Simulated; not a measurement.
Bond-angle distributions (per cent of the angles at each element, bins of 10°) of a relaxed model of amorphous Nb$_{24}$O$_{60}$ at 4.10 g/cm³. Computed with PBE, scalar-relativistic without spin-orbit coupling (plane waves to 420 eV, PAW).

It comes from a melt-quench run on a machine-learned potential (CHGNet), relaxed afterwards by DFT. O atoms were pushed apart under 1.9 Å during the dynamics, to hinder bonds among them. The hot cell started wider than the set density and was brought back towards it in steps. It is the lowest in DFT energy of 4 quenches. It is a model cell: composition and starting density were chosen by hand, and all elements were melted together. No dispersion term was used. A short ab initio anneal came between quench and relaxation. Its density started from a set value of 4.10 and ended at 4.10 g/cm³. The quench (nominally 84 K/ps over its main leg) was far faster than any real one, so the model tends to hold more defects than a real film. Values belong to this one cell and scatter from quench to quench. The volume was held where the preparation left it and the shape relaxed, at a PBE pressure of 0.7 GPa. Stress components on the final sampling reach 0.8 GPa.

Neighbours within Nb-Nb 3.12 Å, Nb-O 2.62 Å, O-O 1.58 Å count as bonded. Two cations that share two anions don't count as bonded, nor two that share one unless they lie closer than Nb-Nb 3.04 Å.

```json
[
 {"angle (°)": "50-60", "at Nb": "0", "at O": "0"},
 {"angle (°)": "60-70", "at Nb": "1", "at O": "0"},
 {"angle (°)": "70-80", "at Nb": "11", "at O": "0"},
 {"angle (°)": "80-90", "at Nb": "23", "at O": "0"},
 {"angle (°)": "90-100", "at Nb": "22", "at O": "6"},
 {"angle (°)": "100-110", "at Nb": "13", "at O": "11"},
 {"angle (°)": "110-120", "at Nb": "8", "at O": "11"},
 {"angle (°)": "120-130", "at Nb": "4", "at O": "9"},
 {"angle (°)": "130-140", "at Nb": "3", "at O": "14"},
 {"angle (°)": "140-150", "at Nb": "4", "at O": "22"},
 {"angle (°)": "150-160", "at Nb": "3", "at O": "13"},
 {"angle (°)": "160-170", "at Nb": "3", "at O": "11"},
 {"angle (°)": "170-180", "at Nb": "5", "at O": "3"}
]
```

They go with these counts of neighbours within the cut-offs, cation contacts included: Nb mean 5.4, most often 5; O mean 2.1, most often 2.
